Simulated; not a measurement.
Consider the surface energy of the W(110) slab, the mean of its two faces. Reaction: 4 W (bcc) → cell A.

Cell A: a slab of W (bcc, Im-3m) cut along (110), 4 atoms, oblique cell of 3.18 × 2.76 Å (7.2 Å²), symmetry Cmme, 6.6 Å thick under 16 Å of vacuum, in-plane vectors held at the crystal's; planes from bottom to top: W × 4; all atoms within 0.5 Å of the crystal's sites, so no reconstruction; spin state with PBE: run without spin, k-point mesh 18×20×1.
```yaml
crystal:
  lattice:
    - [3.18370, 0.00000, 0.00000]
    - [1.59185, 2.25122, 0.00000]
    - [0.00000, 0.00000, 22.75366]
  atoms:
    - { symbol: W, position: [0.50000, 0.00000, 0.35466] }
    - { symbol: W, position: [0.00000, 0.00000, 0.45025] }
    - { symbol: W, position: [0.50000, 0.00000, 0.54975] }
    - { symbol: W, position: [0.00000, 0.00000, 0.64534] }
```

Reference: W (bcc, Im-3m), 1 atom in the cell, a perfect crystal on lattice vectors that match the other cells'; spin state with PBE: run without spin, k-point mesh 18×20×20 on the run's own vectors.

Plane-wave PAW calculations with the program, its default PAW set, cutoff 420 eV, 500 eV for r2SCAN. The structures are at rest with PBE, within the held lattices; other levels are single points on them. Neutral cells; Fermi-Dirac smearing of at most 0.10 eV in the solids, energies taken to zero width. The lattices are those relaxed with PBE, so at other levels the solids can be strained, which adds to the spread. A dispersion term (D3(BJ), or D4 for r2SCAN) was computed beside these levels and is taken off wherever the name lacks it. No zero-point or thermal terms. The runs are scalar-relativistic, without spin-orbit coupling. Values are for these cell sizes.

Q: Give the value at the level PBE.

A: 3.27 J/m², for 4 W (bcc) → cell A.

Q: How does the value move with the functional?

A: 
```csv
Functional,value (J/m²),less PBE
PBE+D3(BJ),4.12,0.85
r2SCAN+D4,3.83,0.56
```

The levels span 0.85 J/m², from PBE (3.27) to PBE+D3(BJ) (4.12).
